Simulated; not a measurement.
```
CELL_PARAMETERS angstrom
      3.99804     0.00000     0.00000
     -1.99902     3.46241     0.00000
      0.00000     0.00000    39.10814
ATOMIC_POSITIONS crystal
  Ga 0.33333 0.66667 0.99802
  P  0.33333 0.66667 0.05929
  Ga 0.66667 0.33333 0.07889
  P  0.66667 0.33333 0.14029
  Ga 0.33333 0.66667 0.15989
  P  0.33333 0.66667 0.22129
  Ga 0.66667 0.33333 0.24088
  P  0.66667 0.33333 0.30229
  Ga 0.33333 0.66667 0.32188
  P  0.33333 0.66667 0.38329
  Ga 0.66667 0.33333 0.40288
  P  0.66667 0.33333 0.46432
  Ga 0.33333 0.66667 0.48379
  As 0.33333 0.66667 0.54757
  Ga 0.66667 0.33333 0.56957
  As 0.66667 0.33333 0.63323
  Ga 0.33333 0.66667 0.65525
  As 0.33333 0.66667 0.71891
  Ga 0.66667 0.33333 0.74093
  As 0.66667 0.33333 0.80459
  Ga 0.33333 0.66667 0.82661
  As 0.33333 0.66667 0.89027
  Ga 0.66667 0.33333 0.91228
  As 0.66667 0.33333 0.97589
```

Values marked by level come from PBE (plane waves to 420 eV, PAW); r2SCAN (plane waves to 500 eV, PAW); HSE06 (plane waves to 420 eV, PAW). Geometries and values that name no level are of the first. Scalar-relativistic, without spin–orbit coupling; PBE gaps are too small against experiment. Its k-point mesh 9×9×1, Fermi–Dirac width 0.01 eV. HSE06 ran on meshes of its own (6×6×3); its edges and gaps are taken over the mesh and over extra points off it, mostly where PBE has its edges.

Task: This cell holds two materials in layers. Name them, and give its gap and band alignment.

Result: A (0001) superlattice of 6 layers of GaP and 6 of GaAs (both in the wurtzite type), in-plane lattice that of GaP strained by +3 %; the cell holds Ga12P6As6 (GaP and GaAs held in this type, which need not be the stable form). Offsets are the edge of GaAs less that of GaP.
The strain of bulk GaP held on this lattice, in plane and along the normal is +3.00 %, then -0.95 %, the strain of bulk GaAs held on this lattice, in plane and along the normal is -1.27 %, then +0.45 % and the PBE gap of the superlattice over the mesh and listed points off it comes out as 0.35 eV. The slope of the mean potential energy in GaP is -0.6 MV/cm × e. The slope of the mean potential energy in GaAs is +0.6 MV/cm × e. The r2SCAN gap of the superlattice over the mesh and listed points off it is 0.67 eV, the valence offset, GaAs less GaP (PBE) comes out as +0.49 eV and the valence offset, GaAs less GaP (HSE06 edges on the PBE line-up) is +0.53 eV. The conduction offset, GaAs less GaP (HSE06 edges on the PBE line-up) comes out as +0.13 eV.
